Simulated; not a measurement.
Consider the following.

Host crystal: zinc-blende GaAs, with a band gap (PBE, scalar-relativistic without spin-orbit coupling).

End structure of Li on the 1x1 (110) surface of zinc-blende GaAs (cut with top plane As + Ga), one in a 2x1 cell, started at the site 'top Ga':

```
CELL_PARAMETERS angstrom
      8.12558     0.00000     0.00000
      0.00000     5.74565     0.00000
      0.00000     0.00000    27.50000
ATOMIC_POSITIONS crystal
  As 0.00000 0.76212 0.34384
  As 0.50000 0.76212 0.34384
  Ga 0.25000 0.55290 0.36878
  Ga 0.75000 0.55290 0.36878
  As 0.25000 0.22684 0.42632
  As 0.75000 0.22684 0.42632
  Ga 0.00000 0.97491 0.42348
  Ga 0.50000 0.97491 0.42348
  As 0.99914 0.73559 0.50028
  As 0.50086 0.73559 0.50028
  Ga 0.25000 0.48426 0.49981
  Ga 0.75000 0.48071 0.50031
  As 0.25000 0.22962 0.57359
  As 0.75000 0.23223 0.57516
  Ga 0.00176 0.97427 0.57626
  Ga 0.49824 0.97427 0.57626
  As 0.00348 0.75915 0.65610
  As 0.49652 0.75915 0.65610
  Ga 0.25000 0.50372 0.64421
  Ga 0.75000 0.55671 0.63353
  Li 0.25000 0.04138 0.67299
```

Slab: 21 atoms, 8.6 Å thick at the start under the adsorbate (thin: gaps and levels are the slab's own); k 3x4x1, smearing 0.01 eV, dipole-corrected; 8 atoms held, the rest relaxed; held to the start's symmetry, so lower structures may exist; spin-polarised, ending with about 0.7 μB a cell; orders that need a larger cell were not tried, no spin-orbit, no U, no dispersion correction. At the end it is bonded to 2 As + Ga. In PBE it is, or lies within 0.03 eV of, the lowest of the starts that converged.

A negative adsorption energy means that the adsorbate is more stable on the surface than in its reference.

Question: Give the adsorption energy against an atom of bcc Li at the level PBE run with an electronic-structure code.

Answer: -0.23 eV

Question: Predict the change of the step from the bottom to the top vacuum level, against the clean slab from PBE.

Answer: -0.59 eV
